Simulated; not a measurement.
The reference is ZnGeP$_{2}$ in the chalcopyrite structure (space group I-42d, No. 122; a = 5.424 Å, c = 10.709 Å).

Levels (PAW): PBEsol (420 eV, spin-orbit coupling left out); HSE06 (420 eV, without spin-orbit coupling).

The geometry is relaxed with PBEsol.

```
Item               Value
---------------  -------
PBEsol band gap  1.07 eV
```

**Question.** What does HSE06 give at this geometry for the band gap?

**Answer.** The band gap goes up by 0.78 eV to 1.85 eV.

Single points use the geometry relaxed with PBEsol. HSE06 was sampled on its mesh, a few special points and the semilocal edge points, so its gap is an upper bound. Stability against distortions was not tested.
